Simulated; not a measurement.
Consider CdSe in the zinc blende structure (space group F-43m, No. 216; a = 6.196 Å). Axes: x, y, z lie along the cube axes.

Level of theory: PBE (plane waves to 420 eV, PAW, no spin-orbit coupling).

Strains are applied to the cell and any free atomic positions relax.

One change was made to it. Results:

| quantity | base | after |
|---|---|---|
| electron mass | 0.052 mₑ (at Γ) | 0.054 mₑ (at Γ) |
| band gap | 0.49 eV | 0.50 eV |
| energy relative to the base (free energy F) | 0 meV/atom | +0.5 meV/atom |
| valence-band top at Γ (three highest levels, from the VBM) | 0.00, 0.00, 0.00 eV | 0.00, -0.03, -0.03 eV |

Task: Name the change that was made.
A. uniaxial strain ε_zz = −3.00 %
B. uniaxial strain ε_zz = +3.00 %
C. uniaxial strain ε_zz = +1.50 %
D. uniaxial strain ε_zz = −1.00 %

Result: D, uniaxial strain ε_zz = −1.00 %. For comparison, the electron mass in the other runs: uniaxial strain ε_zz = −3.00 % gives 0.053 mₑ along z, 0.058 mₑ across (at Γ); uniaxial strain ε_zz = +1.50 % gives 0.052 mₑ along z, 0.049 mₑ across (at Γ); uniaxial strain ε_zz = +3.00 % gives 0.051 mₑ along z, 0.045 mₑ across (at Γ).

Effective masses come from finite differences of ±0.01 Å⁻¹. Stability against distortions was not tested.

The program is a quantum-chemistry and plane-wave code.
